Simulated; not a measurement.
Take Al in the fcc (Cu type) structure (space group Fm-3m, No. 225; relaxed with 0.1 eV smearing) as the base.

```
Al
1.0
    0.00000     1.99683     1.99683
    1.99683     0.00000     1.99683
    1.99683     1.99683     0.00000
Al
1
Direct
  0.00000   0.00000   0.00000
```

Cartesian axes are those of the cell as printed.

Computed with r2SCAN (plane waves to 500 eV, PAW, without spin-orbit coupling).

Strains are applied to the cell and any free atomic positions relax.

One change was made to it. Results:

The energy grows by 1.5 meV/atom; the shortest interatomic distance falls by 0.0399 bohr (5.336 bohr → 5.297 bohr).

Task: Which of these changes matches the shifts?
(A) uniaxial strain ε_zz = −2.50 %
(B) uniaxial strain ε_zz = −1.50 %
(C) uniaxial strain ε_zz = −0.50 %
(D) uniaxial strain ε_zz = −2.00 %
(E) uniaxial strain ε_zz = −3.00 %

Result: B, uniaxial strain ε_zz = −1.50 %. For comparison, the energy relative to the base in the other runs: uniaxial strain ε_zz = −3.00 % gives +6.6 meV/atom; uniaxial strain ε_zz = −0.50 % gives +0.2 meV/atom; uniaxial strain ε_zz = −2.00 % gives +2.8 meV/atom; uniaxial strain ε_zz = −2.50 % gives +4.5 meV/atom.

No phonon test of stability was made.

The program is an electronic-structure code.
